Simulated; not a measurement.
# Worked example: self-consistent single point of YCuSb2 (P4/nmm, 8 atoms in the cell) in the unnamed code

Level of theory: PBEsol, PAW files made with PBE (plane waves; the unnamed code).

The input file:

Unnamed-code input:
```yaml
crystal:
  lattice:
    - [4.29677000, 0.00000000, 0.00000000]
    - [0.00000000, 4.29677000, 0.00000000]
    - [0.00000000, 0.00000000, 9.89178000]
  atoms:
    - { symbol: Y, position: [0.00000000, 0.50000000, 0.75303000] }
    - { symbol: Y, position: [0.50000000, 0.00000000, 0.24697000] }
    - { symbol: Cu, position: [0.50000000, 0.50000000, 0.50000000] }
    - { symbol: Cu, position: [0.00000000, 0.00000000, 0.50000000] }
    - { symbol: Sb, position: [0.00000000, 0.00000000, 0.00000000] }
    - { symbol: Sb, position: [0.50000000, 0.50000000, 0.00000000] }
    - { symbol: Sb, position: [0.50000000, 0.00000000, 0.65679000] }
    - { symbol: Sb, position: [0.00000000, 0.50000000, 0.34321000] }
kpoints:
  mp_grid: { grid: [6, 6, 3] }
hamiltonian:
  xc: pbesol
  pseudopotentials: { paw: { folder: ./paw }, kind: paw }
scf:
  occupations: { method: cold, width: 0.01 Ry }
output:
  forces: true
  eigenvalues: true
  stress: true
```

The program printed (abridged):

```
WARN basis.ecutwfc = 420 eV, the default
WARN dft: RAYON_NUM_THREADS=1 ignored (pool sized by the plan → 1); use --threads N
Pseudopotentials: kind: paw
Pseudopotential: Y, paw, valence charge 11
Pseudopotential: Cu, paw, valence charge 19
Pseudopotential: Sb, paw, valence charge 15
Crystal: 8 atoms, lattice volume = 182.624 Å³
Basis set: ecut = 420 eV, 3505 PW (Γ), exchange–correlation on 60×60×144 points (8 copies of the dense FFT grid, shifted against one another)
Bands: 72, of which v1, the nominal top of the filled ones, is band 60 counted from 1 (59 counted from 0)
Symmetry: 16 space group operations
Space group: P4/nmm (ITA 129), of the structure as read, at distance tolerance 5.7e-5 Å
k-points: 20 of 108
PAW frozen core: Y, regenerated for the run's functional, and the local potential with it
PAW frozen core: Cu, regenerated for the run's functional, and the local potential with it
PAW frozen core: Sb, regenerated for the run's functional, and the local potential with it
Initial density: superposition of atomic densities (chi_scale 0.1, normalization cell, long waves kept (reshape's long-wave potential 0.08 eV rms))
Initial wavefunctions: pseudopotential atomic-orbital guess
Eigensolver: davidson
Functional: x = pbesol(κ = 0.804, μ = 0.12345679012345678), c = pbesol(β = 0.046)
SCF iter   1: F=—  HF=-46412.025652 eV  |F-HF|=—  |Δ(HF+E_count)|=         —  Δρ=2.13e-1  dr2=7.84e1  ethr=3.10e-3  ⟨swp⟩=6.0  Hψ=5174  notcnv=0
all-band conjugate gradients solve this SCF's bands
preconditioner: auto → Kerker (q_TF=auto, 2.544 Å⁻¹)
SCF iter   2: F=—  HF=-46408.387712 eV  |F-HF|=—  |Δ(HF+E_count)|=    3.64e0  S|Δr|=    0.00e0  Δρ=1.16e-1  dr2=2.68e1  ethr=3.10e-3  ⟨swp⟩=2.0  Hψ=2111  notcnv=0  defer=72
SCF iter   3: F=—  HF=-46406.346639 eV  |F-HF|=—  |Δ(HF+E_count)|=    2.04e0  S|Δr|=    0.00e0  Δρ=5.23e-2  dr2=6.52e0  ethr=3.10e-3  ⟨swp⟩=3.1  Hψ=2057  notcnv=0  defer=72
SCF iter   4: F=—  HF=-46405.871143 eV  |F-HF|=—  |Δ(HF+E_count)|=   4.75e-1  S|Δr|=    0.00e0  Δρ=2.36e-2  dr2=1.92e0  ethr=3.10e-3  ⟨swp⟩=2.1  Hψ=1823  notcnv=0  defer=75
SCF iter   5: F=—  HF=-46405.686151 eV  |F-HF|=—  |Δ(HF+E_count)|=   1.85e-1  S|Δr|=    0.00e0  Δρ=1.00e-2  dr2=3.76e-1  ethr=1.60e-3  ⟨swp⟩=2.0  Hψ=1598  notcnv=0  defer=81
SCF iter   6: F=—  HF=-46405.659455 eV  |F-HF|=—  |Δ(HF+E_count)|=   2.67e-2  S|Δr|=    0.00e0  Δρ=1.90e-3  dr2=6.57e-2  ethr=3.13e-4  ⟨swp⟩=1.1  Hψ=1661  notcnv=0  defer=82
SCF iter   7: F=—  HF=-46405.652454 eV  |F-HF|=—  |Δ(HF+E_count)|=   7.00e-3  S|Δr|=    0.00e0  Δρ=1.42e-3  dr2=3.45e-3  ethr=5.47e-5  ⟨swp⟩=2.0  Hψ=1726  notcnv=0  defer=82
SCF iter   8: F=—  HF=-46405.651947 eV  |F-HF|=—  |Δ(HF+E_count)|=   5.08e-4  S|Δr|=    0.00e0  Δρ=3.37e-4  dr2=9.61e-4  ethr=2.88e-6  ⟨swp⟩=2.0  Hψ=1763  notcnv=0  defer=82
SCF iter   9: F=—  HF=-46405.651880 eV  |F-HF|=—  |Δ(HF+E_count)|=   6.64e-5  S|Δr|=    0.00e0  Δρ=7.05e-4  dr2=1.08e-3  ethr=8.01e-7  ⟨swp⟩=2.0  Hψ=1817  notcnv=0  defer=82
SCF iter  10: F=—  HF=-46405.651764 eV  |F-HF|=—  |Δ(HF+E_count)|=   1.16e-4  S|Δr|=    0.00e0  Δρ=1.25e-4  dr2=3.97e-5  ethr=8.01e-7  ⟨swp⟩=2.0  Hψ=1582  notcnv=0  defer=82
SCF iter  11: F=—  HF=-46405.651756 eV  |F-HF|=—  |Δ(HF+E_count)|=   8.23e-6  S|Δr|=    0.00e0  Δρ=2.60e-5  dr2=1.22e-6  ethr=3.31e-8  ⟨swp⟩=2.0  Hψ=1806  notcnv=0  defer=82
SCF iter  12: F=-46405.651756 eV  HF=-46405.651756 eV  |F-HF|=6.37e-8  |Δ(HF+E_count)|=   1.04e-7  S|Δr|=    0.00e0  Δρ=4.51e-6  dr2=6.62e-8  ethr=8.33e-11  ⟨swp⟩=10.6  Hψ=6945  notcnv=0
SCF 1 converged in 12 iterations: F = -46405.651756 eV  dr2 = 6.62e-8
SCF converged after 12 iterations
Stability not checked (fill_not_monotonic)
Free energy (F): -46405.651756 eV
Harris-Foulkes:  -46405.651756 eV  (|F-HF|=6.37e-8)
Internal energy: -46405.646243 eV  (E = F + TS)
E sigma→0 (E₀):  -46405.649918 eV
Entropy (-TS):   -0.005514 eV (-0.689 meV/atom)
Fermi energy:    12.666595 eV
--- Per-component energies (eV) ---
  E_band       = -1576.060887
  E_kinetic    = 1812.766987
  E_local      = -20814.845022  (includes V_loc(G=0)·N_el)
  E_nonlocal   = 3414.543927
  E_hartree    = 8985.726590
  E_xc         = -885.728201
  E_vxc        = -953.020593  (∫ρ·V_xc dr)
  E_paw        = -26967.198187  (= ΣΔE_a)
  E_vpaw       = -3006.929824  (= ΣTr[D̂ρ^β])
  E_aug_tail   = 0.002471  (compensation charges beyond the density's cutoff)
  E_ewald      = -11952.952180
  E_core_change = 2.037372  (= ΣΔE_core)
  E_smearing   = -0.005514  (= −TS)
  E_closure    = -0.000000  (closes the sum)
  Σ components = -46405.651756   (vs F -46405.651756, Δ=0.00e0)
--- Forces (eV/Å), atoms counted from 1 ---
  atom   1  Y      0.00000000     0.00000000    -0.29291356
  atom   2  Y      0.00000000     0.00000000     0.29291356
  atom   3  Cu     0.00000000     0.00000000     0.00000000
  atom   4  Cu    -0.00000000     0.00000000    -0.00000000
  atom   5  Sb     0.00000000     0.00000000    -0.00000000
  atom   6  Sb     0.00000000     0.00000000     0.00000000
  atom   7  Sb    -0.00000000     0.00000000     0.14051912
  atom   8  Sb    -0.00000000     0.00000000    -0.14051912
  max |Σ_I F_I| component: 2.78e-17 eV/Å
--- Stress (GPa, compression-positive) ---
       -3.230914       0.000000       0.000000
        0.000000      -3.230914       0.000000
        0.000000       0.000000      -2.175867
  P = ⅓ Tr σ = -2.8792 GPa (-28.792 kbar)
  The stress holds the Pulay correction. Without it, at fixed plane waves, as pw.x and ABINIT print it: P = -2.9075 GPa
--- Band table (eV; the first three rows and the last of 20) ---
  k-point 0: bands = ["-99.9504", "-99.9498", "-57.5037", "-57.5027", "-57.4771", "-57.4771", "-57.4711", "-57.4711", "-30.3105", "-30.3104", "-16.5893", "-16.4968", "-16.3664", "-16.3469", "-16.3469", "-16.3375", "-16.2872", "-16.2872", "-16.2812", [...]
  k-point 1: bands = ["-99.9504", "-99.9498", "-57.5037", "-57.5027", "-57.4771", "-57.4771", "-57.4711", "-57.4711", "-30.3105", "-30.3104", "-16.5893", "-16.4968", "-16.3664", "-16.3469", "-16.3469", "-16.3375", "-16.2872", "-16.2872", "-16.2812", [...]
  k-point 2: bands = ["-99.9504", "-99.9499", "-57.5036", "-57.5027", "-57.4767", "-57.4767", "-57.4715", "-57.4715", "-30.3099", "-30.3098", "-16.5695", "-16.4871", "-16.3742", "-16.3432", "-16.3429", "-16.3294", "-16.3028", "-16.2915", "-16.2911", [...]
  k-point 19: bands = ["-99.9501", "-99.9501", "-57.5032", "-57.5032", "-57.4777", "-57.4777", "-57.4706", "-57.4706", "-30.3063", "-30.3063", "-16.4781", "-16.4781", "-16.4238", "-16.4238", "-16.3549", "-16.3549", "-16.2813", "-16.2813", [...]
```

The run converged in 12 iterations.

The starting cell comes from a database of computed structures (which also holds hypothetical and non-ambient phases and stackings), without a prior relaxation at this level. Spin-orbit coupling is off. Spin polarisation is off. The unnamed code's pressure includes its estimate of the finite-basis (Pulay) stress.
